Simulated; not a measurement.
A computed series for C: response to strain

Consider C in the diamond structure (space group Fd-3m, No. 227).

```
CELL_PARAMETERS angstrom
      0.00000     1.77690     1.77690
      1.77690     0.00000     1.77690
      1.77690     1.77690     0.00000
ATOMIC_POSITIONS crystal
  C  0.00000 0.00000 0.00000
  C  0.25000 0.25000 0.25000
```

Cartesian axes are those of the cell as printed.

Strains are applied to the cell and any free atomic positions relax; under biaxial strain the out-of-plane vector relaxes too.

All numbers come from DFT with PBEsol, PAW potentials and a 420 eV plane-wave cutoff, no spin-orbit coupling.

```json
[
 {"biaxial strain, plane normal [111], relaxed out of plane (%)": "0", "out-of-plane strain (%)": "0.00"},
 {"biaxial strain, plane normal [111], relaxed out of plane (%)": "0.42", "out-of-plane strain (%)": "-0.05"},
 {"biaxial strain, plane normal [111], relaxed out of plane (%)": "0.83", "out-of-plane strain (%)": "?"},
 {"biaxial strain, plane normal [111], relaxed out of plane (%)": "1.25", "out-of-plane strain (%)": "-0.14"},
 {"biaxial strain, plane normal [111], relaxed out of plane (%)": "2.08", "out-of-plane strain (%)": "-0.22"},
 {"biaxial strain, plane normal [111], relaxed out of plane (%)": "2.5", "out-of-plane strain (%)": "-0.26"}
]
```

Fit ε⊥ = −νε + γε² (strains in %) to the rows shown and predict the withheld row.

Least squares on the printed values gives ν = 0.12 (the biaxial Poisson response) and γ = 0.006 (largest residual 0.00 %); this predicts -0.10 %, and the run gives -0.09 %, in agreement within rounding. Since the out-of-plane strains are small and rounded to 0.01 %, the last digit of ν is uncertain and γ is poorly determined: its value here shouldn't be read as a material property.

Stability against distortions was not tested.
